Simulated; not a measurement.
# PBE against r2SCAN: MnSi, pressure 0.9 GPa

Consider MnSi (space group P2_13, No. 198; a = 4.518 Å; ferromagnetic).

(Cell as relaxed with PBE.)

Levels (PAW, earlier PAW set): PBE (420 eV, scalar-relativistic without spin-orbit coupling); r2SCAN (500 eV, spin-orbit coupling left out).

Each level relaxes its own structure.

| base | PBE | r2SCAN |
|---|---|---|
| volume per atom | 11.53 Å³ | 11.85 Å³ |
| lattice parameter a | 4.518 Å | 4.560 Å |
| band gap | zero | zero |
| largest site moment | 0.98 μB | 2.19 μB |

It is then changed as follows: a hydrostatic pressure of 0.9 GPa.

| quantity | PBE | r2SCAN |
|---|---|---|
| lattice parameter a | 4.512 Å | [?] |
| magnetic state | ferromagnetic | [?] |

**Question.** Given the PBE results, estimate those of r2SCAN.

**Answer.** 
- lattice parameter a, r2SCAN: 4.553 Å
- magnetic state, r2SCAN: ferromagnetic

PBE's lattice parameter a lies 0.041 Å below r2SCAN's (0.9 %); the two agree on the magnetic state. Neither level is exact; r2SCAN is the comparison here, not a measurement.

The magnetic state is the one reached from the starting moments; the real material's order can differ, and small cells can't hold many antiferromagnetic ones. Load acts through the strain it causes; cell and atoms are relaxed under it. Whether these cells are dynamically stable was not tested.
